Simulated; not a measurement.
Subject: the energy of one form of AlN over another. The value is E(A) − E(B), in meV per atom.

A: AlN (rock salt, Fm-3m), 2 atoms in the cell; this is a cell whose start was taken from, or built on, an entry of a structure database, and that this text hasn't matched to a measured one, k-point mesh 14×14×14 on the run's own vectors.
```xyz
2
Lattice="0.0000 2.0349 2.0349 2.0349 0.0000 2.0349 2.0349 2.0349 0.0000" Properties=species:S:1:pos:R:3 pbc="T T T"
Al     2.0349     2.0349     2.0349
N      0.0000     0.0000     0.0000
```

B: AlN (wurtzite, P6₃mc), 4 atoms in the cell, k-point mesh 12×12×8 on the run's own vectors.
```yaml
crystal:
  lattice:
    - [3.12976, 0.00000, 0.00000]
    - [-1.56488, 2.71045, 0.00000]
    - [0.00000, 0.00000, 5.01740]
  atoms:
    - { symbol: Al, position: [0.66667, 0.33333, 0.49924] }
    - { symbol: Al, position: [0.33333, 0.66667, 0.99924] }
    - { symbol: N, position: [0.66667, 0.33333, 0.88076] }
    - { symbol: N, position: [0.33333, 0.66667, 0.38076] }
```

Plane-wave PAW calculations with the program, its PAW set soft_1, cutoff 420 eV. The structures are at rest with PBE; other levels are single points on them. HSE06 runs on coarser k-point meshes, mended by the PBE difference between the two meshes. Neutral cells; Fermi-Dirac smearing of at most 0.05 eV in the solids, energies taken to zero width. The lattices are those relaxed with PBE, so at other levels the solids can be strained, which adds to the spread. A dispersion term (D3(BJ), or D4 for r2SCAN) was computed beside these levels and is taken off wherever the name lacks it. No zero-point or thermal terms. No phonons were computed, so the higher form may be unstable once its symmetry is let go.

Q: Give the value at the level HSE06.

A: 147 meV/atom for A less B, so AlN (wurtzite, P6₃mc) (B) lies lower.

Q: What do the other levels give, and how wide is the spread?

A: 
```json
[
 {"Method": "PBE", "value (meV/atom)": "170", "less HSE06": "23"}
]
```

The levels shown span 23 meV/atom, from HSE06 (147) to PBE (170).
